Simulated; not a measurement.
# Pressure series in Fe2Si

Take Fe2Si (space group P-3m1, No. 164; a = 3.926 Å, c = 4.834 Å; ferromagnetic; a cell from a computed database, its experimental status unchecked) as the base.

Cell and atoms are relaxed at each pressure.

Levels (PAW, earlier PAW set): PBE (420 eV, no spin-orbit coupling); r2SCAN (500 eV, no spin-orbit coupling).

The base cell above is that of PBE; each level relaxes its own structures.

| case | volume per atom, PBE | volume per atom, r2SCAN |
|---|---|---|
| pressure 4.5 GPa | 10.56 Å³ | ___ |
| pressure 9 GPa | 10.38 Å³ | ___ |
| pressure 15 GPa | 10.17 Å³ | 9.99 Å³ |

Q: What belongs in the blanks?

A: 
- pressure 4.5 GPa, volume per atom, r2SCAN: 10.40 Å³
- pressure 9 GPa, volume per atom, r2SCAN: 10.21 Å³

PBE lies above r2SCAN in every row, by 0.16 Å³ to 0.18 Å³. They put the cases in the same order.

Other magnetic orders, which the real material may have, were not ruled out. Load acts through the strain it causes; cell and atoms are relaxed under it. Stability against distortions was not tested. No other phases were tried under pressure. Seeded moments were not kept for the base.
